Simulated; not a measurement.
Consider FeS$_{2}$ (space group Pa-3, No. 205; a = 5.403 Å; non-magnetic).

The values are results of r2SCAN, no spin-orbit coupling, not measurements.

Before the change:

| Property | Result |
|---|---|
| Pressure | 0.01 GPa |

One thing is altered: the cell is scaled by 0.9791 in all directions, atoms relaxed at fixed cell.

### Question
How does this affect the pressure and energy relative to the base?

### Answer
The pressure increases by 11.487 GPa, from 0.01 GPa to 11.49 GPa; the energy increases by 27 meV/atom.

The cells carry an imposed strain or load. Whether these cells are dynamically stable was not tested. Seeded moments were not kept for the base. All final runs are without spin polarisation.
